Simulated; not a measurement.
Take PbTiO3 in the cubic perovskite structure (space group Pm-3m, No. 221) as the base.

```yaml
crystal:
  lattice:
    - [3.96644, 0.00000, 0.00000]
    - [0.00000, 3.96644, 0.00000]
    - [0.00000, 0.00000, 3.96644]
  atoms:
    - { symbol: Pb, position: [0.00000, 0.00000, 0.00000] }
    - { symbol: Ti, position: [0.50000, 0.50000, 0.50000] }
    - { symbol: O, position: [0.00000, 0.50000, 0.50000] }
    - { symbol: O, position: [0.50000, 0.50000, 0.00000] }
    - { symbol: O, position: [0.50000, 0.00000, 0.50000] }
```

Cartesian axes are those of the cell as printed.

All numbers come from PBE (PAW, no spin-orbit coupling).

It is then changed as follows: uniaxial strain ε_xx = +2.62 %, all other strain components held at zero; the atoms relax in the strained cell.

Q: Predict the stress tensor and what it implies for the stiffness.

A: Stress of the strained cell less that of the base (GPa, compression positive):
```
  -6.40    0.00    0.00
   0.00   -2.91    0.00
   0.00    0.00   -2.91
```

Then −Δσ_ii/ε with ε = 0.0262 gives secant stiffness values (nonlinear terms included at this strain): C11 ≈ 244 GPa, C12 ≈ 111 GPa and C13 ≈ 111 GPa.

As a check, the harmonic strain energy −½ V₀ Δσ:ε is 6.5 meV/atom; the computed energy rise is 6.8 meV/atom.

Whether these cells are dynamically stable was not tested. All final runs are without spin polarisation. Many cubic perovskites are stable only at high temperature; tilts and polar distortions were not tested. This is not the structure that PbTiO3 has at room temperature and ambient pressure.
